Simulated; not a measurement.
Related cells compared by their density of states at the Fermi level.

Cell A: VSb (NiAs type, P6₃/mmc), 4 atoms in the cell; this is a cell from a database of computed structures that this text hasn't matched to a measured one; spin state with r2SCAN: moments up on 1 and down on 1 atoms, net moment 0.0 μB a cell, k-point mesh 12×12×6 on the run's own vectors.
```
CELL_PARAMETERS angstrom
      4.09324     0.00000     0.00000
     -2.04662     3.54485     0.00000
      0.00000     0.00000     5.84693
ATOMIC_POSITIONS crystal
  V  0.00000 0.00000 0.00000
  V  0.00000 0.00000 0.50000
  Sb 0.66667 0.33333 0.25000
  Sb 0.33333 0.66667 0.75000
```
Directions of the spins with r2SCAN, in the order of the atoms (0 for none): + - 0 0.

Cell B: VSb (NiAs type, P6₃/mmc), 4 atoms in the cell; this is a cell from a database of computed structures that this text hasn't matched to a measured one; spin state with r2SCAN: parallel moments, net moment 4.1 μB a cell, k-point mesh 12×12×6 on the run's own vectors.
```
VSb
1.0
    4.10898     0.00000     0.00000
   -2.05449     3.55848     0.00000
    0.00000     0.00000     5.84691
V Sb
2 2
Direct
  0.00000   0.00000   0.00000
  0.00000   0.00000   0.50000
  0.66667   0.33333   0.25000
  0.33333   0.66667   0.75000
```

Plane-wave PAW calculations with the program, its default PAW set, cutoff 500 eV. The structures are at rest with r2SCAN. Neutral cells; Fermi-Dirac smearing of at most 0.05 eV in the solids, energies taken to zero width. Spin-orbit coupling is left out. No search over spin orders was made beyond those shown. A dispersion term ran beside these levels; it doesn't touch the electrons. Both spins, broadened by a Gaussian of 0.2 eV on the run's mesh.

Question: Predict the density of states at the Fermi level (states/eV per atom) of each cell with r2SCAN.

Answer: 
```tsv
cell	r2SCAN
A	1.2
B	0.81
```

With r2SCAN the value of A exceeds that of B by about 0.4 states/eV per atom. The two cells are the same compound in two spin orders, and the parallel order of B lies higher in energy than the antiparallel order of A.
